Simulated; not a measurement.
Calculation: PBE (plane waves to 420 eV, PAW).

Planar average of the electrostatic potential across the slab, in eV from the Fermi level, for Cl on the (100) surface of germanium (p(2x2) alternately buckled dimers; a constructed slab, bottom: dihydride, held), one in a cell of 66 Å², started at the site 'over Ge at depth 1.6 Å':

(z (Å), V (eV)): (5.37, 4.62); (5.65, 4.62); (5.93, 4.62); (6.21, 4.62); (6.50, 4.62); (6.78, 4.62); (7.06, 4.62); (7.34, 4.61); (7.63, 4.61); (7.91, 4.59); (8.19, 4.55); (8.47, 4.46); (8.75, 4.23); (9.04, 3.67); (9.32, 2.13); (9.60, -0.14); (9.88, -0.62); (10.17, -1.69); (10.45, -3.10); (10.73, -3.56); (11.01, -3.05); (11.30, -2.68); (11.58, -2.96); (11.86, -3.76); (12.14, -3.98); (12.43, -3.37); (12.71, -2.91); (12.99, -3.08); (13.27, -3.80); (13.56, -4.03); (13.84, -3.40); (14.12, -2.87); (14.40, -3.00); (14.69, -3.75); (14.97, -4.06); (15.25, -3.51); (15.53, -2.92); (15.81, -2.94); (16.10, -3.64); (16.38, -4.01); (16.66, -3.55); (16.94, -2.95); (17.23, -2.91); (17.51, -3.51); (17.79, -3.89); (18.07, -3.44); (18.36, -2.69); (18.64, -2.80); (18.92, -3.64); (19.20, -4.63); (19.49, -4.98); (19.77, -4.76); (20.05, -4.10); (20.33, -3.54); (20.62, -2.85); (20.90, -1.43); (21.18, 0.41); (21.46, 2.13); (21.75, 3.09); (22.03, 3.15); (22.31, 3.02); (22.59, 3.14); (22.88, 3.60); (23.16, 4.30); (23.44, 4.81); (23.72, 4.99); (24.00, 5.06); (24.29, 5.09); (24.57, 5.10); (24.85, 5.10); (25.13, 5.10); (25.42, 5.10); (25.70, 5.10); (25.98, 5.10); (26.26, 5.10); (26.55, 5.10); (26.83, 5.10)

Slab: 41 atoms, 11.3 Å thick at the start with caps and adatoms under the adsorbate (thin: gaps and levels are the slab's own); k 3x3x1, smearing 0.01 eV, dipole-corrected; 24 atoms held, the rest relaxed; no symmetry held; spin-polarised, ending with about 0.3 μB a cell, a value that depends on the mesh; orders that need a larger cell were not tried, no spin-orbit, no U, no dispersion correction. The slab shows no gap over 0.04 eV on its mesh. At the end it is bonded to Ge. In PBE this state lies 0.09 eV over the lowest of the starts that converged ('top Ge #2').

Problem. The surface cell has an area of 66.36 Å². What dipole along the normal does the step between the two vacuum levels imply?

Solution. the top vacuum level lies 0.49 eV above the bottom one; p = −ε₀ A ΔV (ε₀ = 0.005526 e/(V·Å)) gives -0.18 e·Å a cell.
